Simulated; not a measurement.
AlB2-type YSi2, treated with PBE (PAW).

Run with plane-wave cutoff 520 eV, scalar-relativistic PAW data made under PBE.

Computed at the level's own relaxed cell.

Problem. Estimate the lattice parameter a and lattice parameter c that the calculation returns.

Solution. 
- lattice parameter a: 4.102 Å
- lattice parameter c: 3.958 Å

Note: the relaxation could not lower the start's symmetry, so the cell can be a saddle point above a distorted one; the volume lies 9 % above that of the published cell.

It cost very roughly 90 core-seconds of CPU time.

The program is a code for electronic structure.
